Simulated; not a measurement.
## A computed series for NbSi2: point defects

Base system: an 18-atom supercell of NbSi$_{2}$ (space group P6_222, No. 180) at its relaxed geometry.

```yaml
crystal:
  lattice:
    - [7.21562, -4.16594, 0.00000]
    - [2.40521, 4.16594, 0.00000]
    - [0.00000, 0.00000, 6.61827]
  atoms:
    - { symbol: Nb, position: [0.25000, 0.25000, 0.00000] }
    - { symbol: Nb, position: [0.75000, 0.75000, 0.00000] }
    - { symbol: Nb, position: [0.00000, 0.50000, 0.33333] }
    - { symbol: Nb, position: [0.50000, 0.00000, 0.33333] }
    - { symbol: Nb, position: [0.75000, 0.25000, 0.66667] }
    - { symbol: Nb, position: [0.25000, 0.75000, 0.66667] }
    - { symbol: Si, position: [0.92035, 0.23896, 0.00000] }
    - { symbol: Si, position: [0.42035, 0.73896, 0.00000] }
    - { symbol: Si, position: [0.34069, 0.50000, 0.33333] }
    - { symbol: Si, position: [0.84069, 0.00000, 0.33333] }
    - { symbol: Si, position: [0.92035, 0.76104, 0.66667] }
    - { symbol: Si, position: [0.42035, 0.26104, 0.66667] }
    - { symbol: Si, position: [0.07965, 0.76104, 0.00000] }
    - { symbol: Si, position: [0.57965, 0.26104, 0.00000] }
    - { symbol: Si, position: [0.65931, 0.50000, 0.33333] }
    - { symbol: Si, position: [0.15931, 0.00000, 0.33333] }
    - { symbol: Si, position: [0.07965, 0.23896, 0.66667] }
    - { symbol: Si, position: [0.57965, 0.73896, 0.66667] }
```

One neutral defect a cell, atoms relaxed at fixed cell.

All numbers come from PBE (PAW, spin-orbit coupling left out), earlier PAW set.

```json
[
 {"case": "perfect supercell", "pressure": "0.0 GPa", "largest displacement of a host atom from its site in the perfect cell": "–"},
 {"case": "Si on a Nb site (antisite)", "pressure": "0.5 GPa", "largest displacement of a host atom from its site in the perfect cell": "0.38 Å"},
 {"case": "V on a Nb site", "pressure": "-3.4 GPa", "largest displacement of a host atom from its site in the perfect cell": "0.06 Å"},
 {"case": "Pb on a Si site, unshaken start", "pressure": "8.7 GPa", "largest displacement of a host atom from its site in the perfect cell": "0.17 Å"},
 {"case": "Al on a Si site", "pressure": "1.9 GPa", "largest displacement of a host atom from its site in the perfect cell": "0.08 Å"},
 {"case": "Nb on a Si site (antisite)", "pressure": "___", "largest displacement of a host atom from its site in the perfect cell": "___"}
]
```

Q: Some entries are withheld; estimate them.

A: 
- Nb on a Si site (antisite), pressure: 6.6 GPa
- Nb on a Si site (antisite), largest displacement of a host atom from its site in the perfect cell: 0.86 Å

Other magnetic orders, which the real material may have, were not ruled out. The cell is small, so the values are those of an ordered compound at a high defect concentration; dilute-limit values will differ. Pb on a Si site started from the unshaken host sites, where the cell with the defect has no symmetry left (P1); the other defects started slightly shaken. Seeded moments were not kept for V on a Nb site. Spin-polarised in the final run: V on a Nb site; the other runs are not. An odd electron count without spin: Nb5Si13, Nb6AlSi11 and Nb7Si11.
